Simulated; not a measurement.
Structure of amorphous C₅₂W₆ (periodic cell): The frame is taken from the quench, at a set temperature of 300 K (mean kinetic temperature of the stretch 456 K), run with the CHGNet potential and a short-range wall. The volume is set by the preparation, not predicted. It is a model cell: composition and starting density were chosen by hand, and all elements were melted together. Levels lie close to the Fermi energy in this frame, and no moments were tried. The stretch lasted under a few ps.

```xyz
58
Lattice="8.8067 0.0000 0.0000 0.0000 8.8067 0.0000 0.0000 0.0000 8.8067" Properties=species:S:1:pos:R:3 pbc="T T T"
C      4.5161     6.1135     6.0237
C      5.2070     0.7160     7.5284
C      7.3664     7.5046     3.4527
C      3.9845     3.7904     6.8811
C      5.0599     1.9734     8.2297
C      0.2973     1.6359     2.4131
C      5.2716     3.1881     7.3334
C      6.9159     5.0863     3.4662
C      4.0721     2.1744     0.4174
C      0.5939     6.0707     1.6798
C      3.5637     7.0666     0.1637
C      8.5372     7.2572     4.3328
C      5.8949     5.9372     6.4342
C      3.6995     4.9106     6.0800
C      5.4472     1.7105     2.6634
C      2.8403     3.3857     7.5537
C      0.4500     3.2007     0.0746
C      6.6966     4.9424     5.8541
C      4.1972     1.9209     1.7979
C      1.7091     2.8325     0.7372
C      3.1972     7.2832     7.7357
C      7.9749     1.8985     5.4882
C      6.7627     1.1979     2.3555
C      8.7400     0.4742     3.1919
C      6.6192     5.8887     0.2559
C      1.6416     2.1132     1.9421
C      5.6693     6.6514     0.9209
C      2.9146     1.9267     2.5895
C      1.3113     0.5545     5.0318
C      6.5775     4.2849     4.5960
C      3.9618     7.1710     2.5437
C      5.3059     6.8169     2.2896
C      6.4507     6.4516     3.1567
C      4.9632     0.5862     6.1601
C      0.5475     1.8110     5.3617
C      3.6486     7.3702     6.3293
C      2.2828     4.9957     5.9743
C      3.0400     6.8157     1.4605
C      3.8804     8.6411     5.6296
C      7.8146     1.9980     1.7288
C      2.9349     2.9536     0.0552
C      1.7251     6.6178     1.9359
C      2.8275     0.6522     4.9346
C      4.8674     1.6994     3.9957
C      0.4219     3.8601     7.5162
C      0.2087     6.0571     4.8130
C      1.7116     4.0506     6.9085
C      3.4122     1.5261     3.9243
C      1.5562     6.0740     5.2320
C      7.9239     2.8982     0.5864
C      0.6832     8.3789     4.0893
C      7.4065     0.0368     3.0238
W      6.0761     2.4618     5.5062
W      7.0456     4.2245     7.8096
W      5.4157     7.3993     7.8327
W      2.5075     7.5200     4.0058
W      8.6443     3.9361     5.5940
W      7.8278     4.8307     1.6257
```

Calculation: PBE, scalar-relativistic without spin-orbit coupling (plane waves to 420 eV, PAW). Sampling: one k-point at (1/4, 1/4, 1/4); Fermi-Dirac width 0.05 eV; no spin polarisation. One k-point is coarse where levels lie close to the Fermi energy, as here: forces can move by some tenths of an eV/Å on a denser mesh.

**Question.** What static pressure (without the ions' kinetic part) does the frame have on this sampling and cutoff?

**Answer.** -3.51 GPa

**Question.** Give the DFT forces beside those of the CHGNet potential, and the mean absolute difference of the components.

**Answer.** 
```tsv
atom	Fx	Fy	Fz	Fx CHGNet	Fy CHGNet	Fz CHGNet
C1	-1.18	-2.06	0.10	-1.03	0.30	0.51
C2	0.91	-1.50	1.68	0.65	-0.43	-0.15
C3	-0.01	-1.54	1.96	-0.21	-0.86	0.92
C4	3.10	-0.88	0.54	2.08	-1.06	0.67
C5	0.06	0.68	-2.04	0.58	0.81	-1.29
C6	0.13	-0.64	-1.02	-0.02	-0.81	-0.64
C7	-1.40	-1.60	0.86	-0.81	-0.46	0.52
C8	-1.14	-1.23	-1.40	-0.41	-0.30	-0.68
C9	1.19	0.49	2.13	0.61	0.16	1.51
C10	-1.85	-1.76	0.07	-1.95	-1.80	-0.01
C11	-1.61	-0.62	-0.72	0.26	-0.17	0.24
C12	-1.15	0.66	-1.87	-0.43	0.32	-1.17
C13	-0.07	1.78	-1.23	0.03	0.83	0.33
C14	0.28	1.16	-0.72	0.25	1.20	-0.31
C15	-3.74	-1.03	-0.73	-2.11	-0.57	0.22
C16	-0.92	1.09	-1.52	-0.42	0.79	-0.68
C17	0.44	0.32	-0.63	-0.72	0.75	-1.28
C18	-0.27	0.36	0.27	0.42	-0.66	0.25
C19	-0.29	0.11	0.70	-0.72	0.24	0.44
C20	-1.77	0.11	-0.57	-1.71	-0.33	0.32
C21	1.25	0.38	-2.09	-0.36	0.38	-1.09
C22	-0.10	0.07	-0.32	1.17	-0.43	-0.29
C23	-0.37	-0.20	-0.10	-0.86	0.78	-0.53
C24	1.47	0.16	-1.00	0.17	0.07	-1.06
C25	0.96	-1.36	0.47	0.53	-0.49	0.16
C26	-1.16	-0.93	2.22	-0.80	-0.59	1.34
C27	0.11	1.00	0.13	-0.14	0.44	0.94
C28	2.27	-1.04	0.50	2.13	-0.63	-0.02
C29	0.74	3.12	1.77	0.98	0.96	0.29
C30	0.54	0.27	-0.98	-0.09	0.66	-1.42
C31	-0.15	-2.03	0.55	0.07	-1.11	-0.70
C32	-0.62	-0.33	-0.81	-0.51	-0.26	-0.30
C33	1.54	0.98	0.01	0.19	0.35	0.74
C34	0.54	1.62	-1.02	0.71	0.53	0.53
C35	-0.69	-2.22	-0.41	-0.73	-0.86	0.07
C36	0.52	-0.45	1.54	0.81	-1.06	0.13
C37	-2.60	1.51	-0.42	-1.42	0.85	-0.87
C38	1.09	2.08	0.54	0.61	1.05	1.41
C39	-1.10	0.73	0.07	-1.06	0.40	-0.54
C40	1.88	0.37	0.24	1.58	-0.14	0.50
C41	-1.14	-1.57	-0.97	-0.74	-0.68	-0.44
C42	1.32	0.53	-0.19	1.08	0.79	0.27
C43	-0.80	0.40	-1.16	-0.90	0.67	-0.73
C44	0.78	0.66	-1.38	-0.46	-0.08	-1.11
C45	1.11	-0.22	2.65	-0.04	-0.33	2.48
C46	0.30	-1.56	2.19	0.98	-1.15	1.12
C47	0.84	0.67	1.94	0.27	-0.18	0.39
C48	-0.10	-0.10	0.19	1.02	-0.03	0.27
C49	2.32	-1.28	-0.24	0.53	-1.19	-0.05
C50	-0.23	0.11	-0.05	0.44	-0.20	0.79
C51	-2.37	1.84	-0.71	-1.82	1.98	0.04
C52	0.26	3.50	-0.84	0.98	1.73	-0.50
W53	1.18	-0.80	-0.59	0.21	-1.00	0.41
W54	-0.66	0.75	0.30	0.53	0.10	-0.10
W55	-1.11	-0.33	2.19	-0.32	-0.14	-1.07
W56	2.29	-2.04	1.30	1.04	-1.08	0.57
W57	-1.24	-0.03	-1.48	-0.47	0.64	-1.16
W58	0.43	1.85	0.14	0.33	1.27	-0.15
```
(forces in eV/Å)
Mean absolute difference 0.639 eV/Å against an r.m.s. DFT component of 1.25 eV/Å.
